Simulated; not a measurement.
Step 1 of the relaxation of Al on the Ta site in rock-salt TaN, charge 0: positions (Å) and forces (eV/Å). Level of theory: PBE, PAW (plane waves to 420 eV). 4×4×4 shifted k-points, no spin polarisation. The relaxation began from host sites. No random moves were made, so the site's symmetry is held.

```
64
Lattice="8.8344 0.0000 0.0000 0.0000 8.8344 0.0000 0.0000 0.0000 8.8344" Properties=species:S:1:pos:R:3:forces:R:3 pbc="T T T"
Al     0.0000     0.0000     0.0000    0.0000    0.0000    0.0000
Ta     0.0000     2.2086     2.2086    0.0000    0.2330    0.2330
Ta     2.2086     0.0000     2.2086    0.2330    0.0000    0.2330
Ta     2.2086     2.2086     0.0000    0.2330    0.2330    0.0000
N      0.0000     0.0000     2.2086    0.0000    0.0000   -2.0552
N      0.0000     2.2086     0.0000    0.0000   -2.0552    0.0000
N      2.2086     0.0000     0.0000   -2.0552    0.0000    0.0000
N      2.2086     2.2086     2.2086    0.0059    0.0059    0.0059
Ta     0.0000     0.0000     4.4172    0.0000    0.0000    0.0000
Ta     0.0000     2.2086     6.6258    0.0000    0.2330   -0.2330
Ta     2.2086     0.0000     6.6258    0.2330    0.0000   -0.2330
Ta     2.2086     2.2086     4.4172   -0.0105   -0.0105    0.0000
N      0.0000     0.0000     6.6258    0.0000    0.0000    2.0552
N      0.0000     2.2086     4.4172    0.0000    0.0087    0.0000
N      2.2086     0.0000     4.4172    0.0087    0.0000    0.0000
N      2.2086     2.2086     6.6258    0.0059    0.0059   -0.0059
Ta     0.0000     4.4172     0.0000    0.0000    0.0000    0.0000
Ta     0.0000     6.6258     2.2086    0.0000   -0.2330    0.2330
Ta     2.2086     4.4172     2.2086   -0.0105    0.0000   -0.0105
Ta     2.2086     6.6258     0.0000    0.2330   -0.2330    0.0000
N      0.0000     4.4172     2.2086    0.0000    0.0000    0.0087
N      0.0000     6.6258     0.0000    0.0000    2.0552    0.0000
N      2.2086     4.4172     0.0000    0.0087    0.0000    0.0000
N      2.2086     6.6258     2.2086    0.0059   -0.0059    0.0059
Ta     0.0000     4.4172     4.4172    0.0000    0.0000    0.0000
Ta     0.0000     6.6258     6.6258    0.0000   -0.2330   -0.2330
Ta     2.2086     4.4172     6.6258   -0.0105    0.0000    0.0105
Ta     2.2086     6.6258     4.4172   -0.0105    0.0105    0.0000
N      0.0000     4.4172     6.6258    0.0000    0.0000   -0.0087
N      0.0000     6.6258     4.4172    0.0000   -0.0087    0.0000
N      2.2086     4.4172     4.4172    0.0214    0.0000    0.0000
N      2.2086     6.6258     6.6258    0.0059   -0.0059   -0.0059
Ta     4.4172     0.0000     0.0000    0.0000    0.0000    0.0000
Ta     4.4172     2.2086     2.2086    0.0000   -0.0105   -0.0105
Ta     6.6258     0.0000     2.2086   -0.2330    0.0000    0.2330
Ta     6.6258     2.2086     0.0000   -0.2330    0.2330    0.0000
N      4.4172     0.0000     2.2086    0.0000    0.0000    0.0087
N      4.4172     2.2086     0.0000    0.0000    0.0087    0.0000
N      6.6258     0.0000     0.0000    2.0552    0.0000    0.0000
N      6.6258     2.2086     2.2086   -0.0059    0.0059    0.0059
Ta     4.4172     0.0000     4.4172    0.0000    0.0000    0.0000
Ta     4.4172     2.2086     6.6258    0.0000   -0.0105    0.0105
Ta     6.6258     0.0000     6.6258   -0.2330    0.0000   -0.2330
Ta     6.6258     2.2086     4.4172    0.0105   -0.0105    0.0000
N      4.4172     0.0000     6.6258    0.0000    0.0000   -0.0087
N      4.4172     2.2086     4.4172    0.0000    0.0214    0.0000
N      6.6258     0.0000     4.4172   -0.0087    0.0000    0.0000
N      6.6258     2.2086     6.6258   -0.0059    0.0059   -0.0059
Ta     4.4172     4.4172     0.0000    0.0000    0.0000    0.0000
Ta     4.4172     6.6258     2.2086    0.0000    0.0105   -0.0105
Ta     6.6258     4.4172     2.2086    0.0105    0.0000   -0.0105
Ta     6.6258     6.6258     0.0000   -0.2330   -0.2330    0.0000
N      4.4172     4.4172     2.2086    0.0000    0.0000    0.0214
N      4.4172     6.6258     0.0000    0.0000   -0.0087    0.0000
N      6.6258     4.4172     0.0000   -0.0087    0.0000    0.0000
N      6.6258     6.6258     2.2086   -0.0059   -0.0059    0.0059
Ta     4.4172     4.4172     4.4172    0.0000    0.0000    0.0000
Ta     4.4172     6.6258     6.6258    0.0000    0.0105    0.0105
Ta     6.6258     4.4172     6.6258    0.0105    0.0000    0.0105
Ta     6.6258     6.6258     4.4172    0.0105    0.0105    0.0000
N      4.4172     4.4172     6.6258    0.0000    0.0000   -0.0214
N      4.4172     6.6258     4.4172    0.0000   -0.0214    0.0000
N      6.6258     4.4172     4.4172   -0.0214    0.0000    0.0000
N      6.6258     6.6258     6.6258   -0.0059   -0.0059   -0.0059
```

The cell's energy here lies 1.10 eV above the relaxed end, reached after 5 steps.
